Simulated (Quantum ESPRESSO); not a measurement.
Worked example: self-consistent single point of SiS2 (Ibam, 6 atoms in the cell) in Quantum ESPRESSO.

Method of the run: PBEsol, PseudoDojo standard norm-conserving (PBESOL) pseudopotentials (plane waves; Quantum ESPRESSO).

```
CELL_PARAMETERS angstrom
      2.94023     5.02241     2.83761
     -2.94023     5.02241     2.83761
     -2.94023    -5.02241     2.83761
ATOMIC_POSITIONS crystal
  Si 0.75000 0.00000 0.75000
  Si 0.25000 0.00000 0.25000
  S  0.20144 0.91381 0.88475
  S  0.79856 0.08619 0.11525
  S  0.70144 0.68331 0.61525
  S  0.29856 0.31669 0.38475
```

Reference input (self-consistent single point, DFT, PBE, plane waves, PseudoDojo standard norm-conserving (PBE) pseudopotentials): ecutwfc = 60 Ry; occupations = smearing; smearing = fd; degauss = 0.00147 Ry; potentials = {Si: Si.upf, S: S.upf}; K_POINTS = automatic 6 6 6 0 0 0; conv_thr = 1e-10 Ry; mixing_beta = 0.7. This run's input differs from it in these lines:

```diff
@@ -14,3 +14,3 @@
     ntyp = 2
-    ecutwfc = 60
+    ecutwfc = 55
     occupations = 'smearing'
```

Its files differ too (potentials: PseudoDojo standard norm-conserving (PBESOL)).

Output (repeated stretches shortened):

```
     Self-consistent Calculation

     iteration #  1     ecut=    55.00 Ry     beta= 0.70

     Threshold (ethr) on eigenvalues was too large:
     Diagonalizing with lowered threshold

     total energy              =    -105.30163185 Ry
     estimated scf accuracy    <       0.20016922 Ry

     iteration #  2     ecut=    55.00 Ry     beta= 0.70

     total energy              =    -105.33727733 Ry
     estimated scf accuracy    <       0.02893906 Ry

     iteration #  3     ecut=    55.00 Ry     beta= 0.70

     total energy              =    -105.34317468 Ry
     estimated scf accuracy    <       0.00420582 Ry

   [... 5 blocks of this kind left out ...]

     iteration #  9     ecut=    55.00 Ry     beta= 0.70

     total energy              =    -105.34423916 Ry
     estimated scf accuracy    <          1.4E-09 Ry

     iteration # 10     ecut=    55.00 Ry     beta= 0.70
     End of self-consistent calculation

     the Fermi energy is     2.2146 ev

!    total energy              =    -105.34423916 Ry
     estimated scf accuracy    <          6.1E-11 Ry
     smearing contrib. (-TS)   =      -0.00000000 Ry
     internal energy E=F+TS    =    -105.34423916 Ry

     convergence has been achieved in  10 iterations

     Forces acting on atoms (cartesian axes, Ry/au):

     atom    1 type  1   force =     0.00000000   -0.00000000    0.00000000
     atom    2 type  1   force =    -0.00000000    0.00000000   -0.00000000
     atom    3 type  2   force =    -0.02283610   -0.02160655    0.00000000
     atom    4 type  2   force =     0.02283610    0.02160655    0.00000000
     atom    5 type  2   force =    -0.02283610    0.02160655    0.00000000
     atom    6 type  2   force =     0.02283610   -0.02160655    0.00000000

     Total force =     0.062875     Total SCF correction =     0.000019

          total   stress  (Ry/bohr**3)                   (kbar)     P=      -33.75
  -0.00018599   0.00000000  -0.00000000          -27.36        0.00       -0.00
   0.00000000  -0.00018030   0.00000000            0.00      -26.52        0.00
  -0.00000000   0.00000000  -0.00032205           -0.00        0.00      -47.37

   JOB DONE.
```

The run converged in 10 iterations. Against the reference run the pressure goes from -2.10 to -3.38 GPa, the largest force goes from 0.667 to 0.808 eV/Å and the gap on the mesh goes from 2.794 to 2.737 eV.

The starting cell comes from a database of computed structures (which also holds hypothetical and non-ambient phases and stackings), without a prior relaxation at this level. Its lattice was rescaled by a random factor within 2.5 % of one. With a pressure of about -3 GPa the cell is away from its equilibrium volume at this level.

Cost on one core of a shared machine: roughly 4 min.
